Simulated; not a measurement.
A structure of hcp Ti (0 0 1) on germanium (1 1 1) (film strained to the substrate, started from cuts of the bulks and a machine-learned relaxation; slabs Ge32 and Ti28, which can lie off the formulas) off equilibrium:

```
CELL_PARAMETERS angstrom
      8.14587     0.00000    -0.00581
     -4.07293     7.05453    -0.00758
      3.88493    -1.50500    20.56316
ATOMIC_POSITIONS crystal
  Ge 0.87165 0.92282 0.04359
  Ge 0.97817 0.42503 0.09079
  Ge 0.35918 0.83950 0.09282
  Ge 0.42054 0.38527 0.06219
  Ge 0.27493 0.55083 0.00566
  Ge 0.23516 0.00435 0.03719
  Ge 0.80658 0.56351 0.04029
  Ge 0.67667 0.13219 0.04496
  Ge 0.53175 0.29491 0.23390
  Ge 0.54444 0.77791 0.23159
  Ge 0.04684 0.28299 0.23866
  Ge 0.02173 0.79575 0.24698
  Ge 0.89408 0.94456 0.18434
  Ge 0.88726 0.45138 0.21049
  Ge 0.37037 0.94195 0.21127
  Ge 0.38261 0.44076 0.18378
  Ge 0.15395 0.66465 0.40615
  Ge 0.15302 0.17154 0.41455
  Ge 0.64559 0.66857 0.40848
  Ge 0.65896 0.15296 0.37318
  Ge 0.49113 0.32942 0.35541
  Ge 0.49406 0.79782 0.35253
  Ge 0.01558 0.32603 0.36008
  Ge 0.99683 0.82810 0.36756
  Ge 0.86224 0.21171 0.54455
  Ge 0.70987 0.52792 0.53306
  Ge 0.26896 0.00064 0.57602
  Ge 0.24355 0.44097 0.54369
  Ge 0.08792 0.63844 0.53035
  Ge 0.95563 0.94305 0.52997
  Ge 0.55525 0.76324 0.52905
  Ge 0.56811 0.17349 0.49059
  Ti 0.46428 0.54455 0.63589
  Ti 0.91037 0.74854 0.63100
  Ti 0.58669 0.26763 0.61883
  Ti 0.96632 0.44180 0.65204
  Ti 0.30903 0.77258 0.63671
  Ti 0.70575 0.96839 0.63435
  Ti 0.10649 0.19567 0.62925
  Ti 0.15480 0.41724 0.74777
  Ti 0.64116 0.53116 0.73110
  Ti 0.28526 0.11099 0.71286
  Ti 0.66213 0.19553 0.73731
  Ti 0.04612 0.74494 0.75562
  Ti 0.47311 0.78762 0.75232
  Ti 0.88003 0.98738 0.73849
  Ti 0.30301 0.56729 0.86704
  Ti 0.72513 0.74779 0.83991
  Ti 0.48957 0.34637 0.84317
  Ti 0.87722 0.48152 0.83998
  Ti 0.30553 0.96701 0.84619
  Ti 0.69387 0.09096 0.84456
  Ti 0.09358 0.15409 0.83741
  Ti 0.96530 0.40084 0.95072
  Ti 0.61587 0.61521 0.96155
  Ti 0.20330 0.20728 0.96106
  Ti 0.57767 0.25298 0.95628
  Ti 0.01904 0.78223 0.93530
  Ti 0.42018 0.86608 0.95182
  Ti 0.81704 0.01014 0.93879
```

These are PBE (plane waves to 420 eV, PAW) values and carry that method's errors. Scalar-relativistic, without spin–orbit coupling; the runs are not spin-polarised. Its k-point mesh 4×4×1, Fermi–Dirac width 0.05 eV.

Question: What forces act on the atoms (eV/Å, in the order given), and what is the pressure?

Answer: 
```json
[
 {"atom": "Ge1", "Fx": "0.051", "Fy": "0.061", "Fz": "0.792"},
 {"atom": "Ge2", "Fx": "-0.714", "Fy": "0.016", "Fz": "-0.086"},
 {"atom": "Ge3", "Fx": "-0.289", "Fy": "0.458", "Fz": "-0.118"},
 {"atom": "Ge4", "Fx": "0.186", "Fy": "0.003", "Fz": "0.394"},
 {"atom": "Ge5", "Fx": "-0.046", "Fy": "0.159", "Fz": "-0.213"},
 {"atom": "Ge6", "Fx": "0.041", "Fy": "-0.164", "Fz": "0.640"},
 {"atom": "Ge7", "Fx": "0.239", "Fy": "0.164", "Fz": "0.525"},
 {"atom": "Ge8", "Fx": "0.053", "Fy": "-0.142", "Fz": "0.459"},
 {"atom": "Ge9", "Fx": "-0.033", "Fy": "0.036", "Fz": "-0.263"},
 {"atom": "Ge10", "Fx": "-0.006", "Fy": "0.075", "Fz": "-0.167"},
 {"atom": "Ge11", "Fx": "-0.092", "Fy": "-0.188", "Fz": "-0.264"},
 {"atom": "Ge12", "Fx": "-0.039", "Fy": "-0.118", "Fz": "-0.383"},
 {"atom": "Ge13", "Fx": "-0.227", "Fy": "0.061", "Fz": "-0.163"},
 {"atom": "Ge14", "Fx": "0.101", "Fy": "0.072", "Fz": "0.100"},
 {"atom": "Ge15", "Fx": "0.140", "Fy": "-0.167", "Fz": "0.008"},
 {"atom": "Ge16", "Fx": "0.045", "Fy": "0.043", "Fz": "0.223"},
 {"atom": "Ge17", "Fx": "-0.289", "Fy": "0.029", "Fz": "-0.104"},
 {"atom": "Ge18", "Fx": "-0.117", "Fy": "-0.148", "Fz": "0.178"},
 {"atom": "Ge19", "Fx": "0.191", "Fy": "-0.051", "Fz": "0.037"},
 {"atom": "Ge20", "Fx": "-0.166", "Fy": "-0.015", "Fz": "-0.006"},
 {"atom": "Ge21", "Fx": "0.066", "Fy": "-0.103", "Fz": "0.349"},
 {"atom": "Ge22", "Fx": "-0.011", "Fy": "0.175", "Fz": "0.059"},
 {"atom": "Ge23", "Fx": "0.089", "Fy": "-0.230", "Fz": "0.193"},
 {"atom": "Ge24", "Fx": "-0.024", "Fy": "0.181", "Fz": "0.476"},
 {"atom": "Ge25", "Fx": "-0.106", "Fy": "0.199", "Fz": "-0.514"},
 {"atom": "Ge26", "Fx": "-0.319", "Fy": "0.167", "Fz": "-0.459"},
 {"atom": "Ge27", "Fx": "0.124", "Fy": "0.443", "Fz": "0.064"},
 {"atom": "Ge28", "Fx": "-0.027", "Fy": "-0.142", "Fz": "-0.711"},
 {"atom": "Ge29", "Fx": "0.297", "Fy": "-0.229", "Fz": "-0.494"},
 {"atom": "Ge30", "Fx": "-0.031", "Fy": "0.193", "Fz": "-0.881"},
 {"atom": "Ge31", "Fx": "0.045", "Fy": "-0.185", "Fz": "-0.454"},
 {"atom": "Ge32", "Fx": "0.402", "Fy": "0.243", "Fz": "0.342"},
 {"atom": "Ti33", "Fx": "0.158", "Fy": "-0.159", "Fz": "0.387"},
 {"atom": "Ti34", "Fx": "0.219", "Fy": "-0.109", "Fz": "0.918"},
 {"atom": "Ti35", "Fx": "0.309", "Fy": "0.041", "Fz": "0.207"},
 {"atom": "Ti36", "Fx": "-0.118", "Fy": "0.017", "Fz": "0.365"},
 {"atom": "Ti37", "Fx": "-0.129", "Fy": "0.253", "Fz": "0.203"},
 {"atom": "Ti38", "Fx": "-0.141", "Fy": "-0.018", "Fz": "0.139"},
 {"atom": "Ti39", "Fx": "-0.348", "Fy": "0.091", "Fz": "0.651"},
 {"atom": "Ti40", "Fx": "0.272", "Fy": "-0.244", "Fz": "-0.066"},
 {"atom": "Ti41", "Fx": "-0.305", "Fy": "-0.139", "Fz": "-0.074"},
 {"atom": "Ti42", "Fx": "0.188", "Fy": "-0.113", "Fz": "-0.040"},
 {"atom": "Ti43", "Fx": "0.163", "Fy": "0.226", "Fz": "-0.030"},
 {"atom": "Ti44", "Fx": "-0.078", "Fy": "-0.291", "Fz": "-0.727"},
 {"atom": "Ti45", "Fx": "-0.027", "Fy": "0.210", "Fz": "-0.229"},
 {"atom": "Ti46", "Fx": "0.085", "Fy": "0.002", "Fz": "-0.536"},
 {"atom": "Ti47", "Fx": "-0.039", "Fy": "0.128", "Fz": "0.312"},
 {"atom": "Ti48", "Fx": "0.159", "Fy": "-0.154", "Fz": "0.616"},
 {"atom": "Ti49", "Fx": "-0.348", "Fy": "-0.033", "Fz": "0.449"},
 {"atom": "Ti50", "Fx": "0.217", "Fy": "-0.241", "Fz": "-0.171"},
 {"atom": "Ti51", "Fx": "-0.026", "Fy": "-0.138", "Fz": "-0.187"},
 {"atom": "Ti52", "Fx": "-0.385", "Fy": "-0.367", "Fz": "0.505"},
 {"atom": "Ti53", "Fx": "0.107", "Fy": "0.202", "Fz": "0.312"},
 {"atom": "Ti54", "Fx": "-0.003", "Fy": "-0.305", "Fz": "-0.163"},
 {"atom": "Ti55", "Fx": "0.202", "Fy": "0.133", "Fz": "-0.485"},
 {"atom": "Ti56", "Fx": "0.226", "Fy": "-0.035", "Fz": "-0.694"},
 {"atom": "Ti57", "Fx": "-0.052", "Fy": "0.000", "Fz": "-0.584"},
 {"atom": "Ti58", "Fx": "-0.200", "Fy": "-0.210", "Fz": "-0.153"},
 {"atom": "Ti59", "Fx": "0.114", "Fy": "0.502", "Fz": "-0.387"},
 {"atom": "Ti60", "Fx": "0.246", "Fy": "-0.142", "Fz": "-0.099"}
]
```

Pressure: 1.13 GPa.
